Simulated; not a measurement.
Consider a (110) superlattice of 7 layers of MgO and 7 of NbN (both in the rock salt type), in-plane lattice that of NbN; the cell holds Mg7O7Nb7N7 (NbN held in this type, which need not be the stable form); the substrate's cell, relaxed on its own mesh, departs from cubic by 0.2 %. NbN is a metal, and barriers are from its Fermi level to the edges of the other layer.

Method: PBE (plane waves to 420 eV, PAW). Spin–orbit coupling is left out; the runs are not spin-polarised. Its k-point mesh 12×8×2, Fermi–Dirac width 0.05 eV.

Task: Predict its period and band alignment.

Result: 
* **period**: 21.57 Å
* **in-plane lattice vector**: 3.128 Å
* **strain of bulk MgO held on this lattice, in plane and along the normal**: +4.01 and +3.83 %, then -1.28 %
* **hole barrier (PBE)**: 3.34 eV
* **electron barrier (PBE)**: 0.34 eV
